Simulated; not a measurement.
**Response to strain in EuO**

The parent structure is EuO in the rock salt structure (space group Fm-3m, No. 225; a = 4.9652 Å; ferromagnetic; relaxed with 0.1 eV smearing). Axes: x, y, z lie along the cube axes.

Strains are applied to the cell and any free atomic positions relax; under biaxial strain the out-of-plane vector relaxes too.

Calculations: Kohn–Sham DFT with the PBEsol functional, run with PAW and 420 eV plane waves, no spin-orbit coupling.

Notes on the quantities. energy relative to the base: free energy F.

| variant | largest site moment | volume per atom | energy relative to the base |
|---|---|---|---|
| base | 6.50 μB | 15.30 Å³ | 0 meV/atom |
| biaxial strain −4.11 %, plane normal [001], relaxed out of plane | 6.41 μB | 14.31 Å³ | +52 meV/atom |
| biaxial strain −4.00 %, plane normal [001], relaxed out of plane | 6.41 μB | 14.34 Å³ | +49 meV/atom |
| biaxial strain +0.83 %, plane normal [001], relaxed out of plane | 6.50 μB | 15.51 Å³ | +1.7 meV/atom |
| biaxial strain +1.85 %, plane normal [001], relaxed out of plane | 6.50 μB | 15.76 Å³ | +8.2 meV/atom |
| isotropic strain +1.01 % | 6.52 μB | 15.77 Å³ | +4.7 meV/atom |
| isotropic strain +3.94 % | 6.60 μB | 17.18 Å³ | +65 meV/atom |
| uniaxial strain ε_xx = −4.92 % | 6.41 μB | 14.55 Å³ | +35 meV/atom |
| uniaxial strain ε_zz = +4.54 % | 6.52 μB | 16.00 Å³ | ? |
| tensor shear ε_xy = +1.33 % | 6.50 μB | 15.30 Å³ | +2.0 meV/atom |

Q: Complete the table.

A: 
- uniaxial strain ε_zz = +4.54 %, energy relative to the base: +20 meV/atom

The magnetic state is the one reached from the starting moments; the real material's order can differ, and small cells can't hold many antiferromagnetic ones. The state of the 4f shell was not checked for lower solutions. No phonon test of stability was made. No Hubbard U is applied, and correlation can decide whether such a compound is a metal.
